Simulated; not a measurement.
A computed series for BeTe: response to strain

Consider BeTe in the zinc blende structure (space group F-43m, No. 216; a = 5.664 Å). Axes: x, y, z lie along the cube axes.

Strains are applied to the cell and any free atomic positions relax; under biaxial strain the out-of-plane vector relaxes too.

Level of theory: PBE (plane waves to 420 eV, PAW, without spin-orbit coupling).

```tsv
variant	smallest direct gap	band gap	volume per atom	gap character
base	3.64 eV	2.03 eV	22.71 Å³	indirect, Γ → X
biaxial strain −3.68 %, plane normal [001], relaxed out of plane	3.45 eV	1.63 eV	21.64 Å³	indirect, Γ → X
biaxial strain +2.12 %, plane normal [111], relaxed out of plane	3.22 eV	1.96 eV	23.50 Å³	indirect, Γ → F
isotropic strain +4.67 %	2.78 eV	2.31 eV	26.04 Å³	indirect, Γ → X
uniaxial strain ε_xx = +1.09 %	3.60 eV	2.01 eV	22.96 Å³	indirect, Γ → X
uniaxial strain ε_yy = +3.13 %	3.42 eV	1.98 eV	23.42 Å³	indirect, Γ → X
```

Spin-orbit coupling, missing from the scalar runs, can matter with Te. Stability against distortions was not tested. Labels are those of the standard path for the cell's own space group.

The program is an electronic-structure code.
